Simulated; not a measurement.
Worked example: self-consistent single point of the (100) slab of TiAl3 (cut from a parent of space group no. 139; 16 atoms in the cell) in the unnamed code.

Method of the run: revPBE, PAW files made with PBE (plane waves; the unnamed code).

```
CELL_PARAMETERS angstrom
      3.72742     0.00000     0.00000
      0.00000     8.34902     0.00000
      0.00000     0.00000    19.73330
ATOMIC_POSITIONS crystal
  Ti 0.00000 0.00000 0.45158
  Ti 0.50000 0.50000 0.35473
  Ti 0.00000 0.00000 0.64527
  Ti 0.50000 0.50000 0.54842
  Al 0.50000 0.00000 0.35473
  Al 0.50000 0.25000 0.45158
  Al 0.00000 0.25000 0.35473
  Al 0.00000 0.50000 0.45158
  Al 0.00000 0.75000 0.35473
  Al 0.50000 0.75000 0.45158
  Al 0.50000 0.00000 0.54842
  Al 0.50000 0.25000 0.64527
  Al 0.00000 0.25000 0.54842
  Al 0.00000 0.50000 0.64527
  Al 0.00000 0.75000 0.54842
  Al 0.50000 0.75000 0.64527
```

Reference input (self-consistent single point, DFT, revPBE, plane waves, PAW files made with PBE): basis.ecutwfc = 420 eV; kpoints.mp_grid.grid = 6 3 1; hamiltonian.xc = revpbe; hamiltonian.pseudopotentials = {kind: paw} (the program's default PAW files); scf.occupations.method = cold; scf.occupations.width = 0.1 eV. This run's input differs from it in these lines:

Unnamed-code input:
```diff
@@ -23,3 +23,3 @@
 basis:
-  ecutwfc: 420.0
+  ecutwfc: 295.0
 kpoints:
```

Output, abridged:

```
SCF iter   1: F=—  HF=-16492.904080 eV  |F-HF|=—  |Δ(HF+E_count)|=         —  Δρ=4.01e-2  dr2=7.38e1  ethr=3.10e-3  ⟨swp⟩=11.0  Hψ=2656  notcnv=0
all-band conjugate gradients solve this SCF's bands
preconditioner: auto → LDOS
SCF iter   2: F=—  HF=-16485.958473 eV  |F-HF|=—  |Δ(HF+E_count)|=    6.95e0  S|Δr|=    0.00e0  Δρ=1.98e-2  dr2=4.24e0  ethr=3.10e-3  ⟨swp⟩=4.0  Hψ=1188  notcnv=0  defer=58
   [... lines left out ...]
SCF iter   8: F=—  HF=-16485.264526 eV  |F-HF|=—  |Δ(HF+E_count)|=   9.80e-4  S|Δr|=    0.00e0  Δρ=1.89e-5  dr2=5.50e-6  ethr=6.17e-8  ⟨swp⟩=2.2  Hψ=727  notcnv=0  defer=54
SCF iter   9: F=—  HF=-16485.264528 eV  |F-HF|=—  |Δ(HF+E_count)|=   2.00e-6  S|Δr|=    0.00e0  Δρ=5.83e-6  dr2=4.31e-7  ethr=6.55e-9  ⟨swp⟩=2.1  Hψ=603  notcnv=0  defer=54
SCF iter  10: F=-16485.264529 eV  HF=-16485.264529 eV  |F-HF|=5.32e-9  |Δ(HF+E_count)|=   2.87e-7  S|Δr|=    0.00e0  Δρ=1.86e-6  dr2=4.87e-8  ethr=1.19e-10  ⟨swp⟩=21.6  Hψ=3026  notcnv=0
SCF 1 converged in 10 iterations: F = -16485.264529 eV  dr2 = 4.87e-8
Stability not checked (fill_not_monotonic)
Free energy (F): -16485.264529 eV
Internal energy: -16485.287397 eV  (E = F + TS)
E sigma→0 (E₀):  -16485.272151 eV
Entropy (-TS):   0.022869 eV (1.429 meV/atom)
Fermi energy:    1.491863 eV
--- Forces (eV/Å), atoms counted from 1 ---
  atom   1  Ti     0.00000000     0.00000000     0.19920371
  atom   2  Ti     0.00000000     0.00000000    -0.43144293
  atom   3  Ti     0.00000000     0.00000000     0.43144293
  atom   4  Ti     0.00000000     0.00000000    -0.19920371
   [... lines left out ...]
  atom  16  Al     0.00000000     0.14657695     0.49790844
--- Stress (GPa, compression-positive) ---
        1.845854       0.000000       0.000000
        0.000000       1.699503       0.000000
        0.000000       0.000000       2.630126
  P = ⅓ Tr σ = 2.0585 GPa (20.585 kbar)
  The stress holds the Pulay correction. Without it, at fixed plane waves, as pw.x and ABINIT print it: P = 1.1226 GPa
```

The run converged in 10 iterations. Against the reference run the free energy rises by 28.5 meV/atom and the largest force goes from 0.506 to 0.519 eV/Å.

The starting cell comes from a database of computed structures (which also holds hypothetical and non-ambient phases and stackings), without a prior relaxation at this level. The slab is cut from that crystal, and its faces are unrelaxed. Its lattice was rescaled in the plane by a random factor within 2.5 % of one. Spin polarisation is off. The cutoff lies below the one recommended for these files.
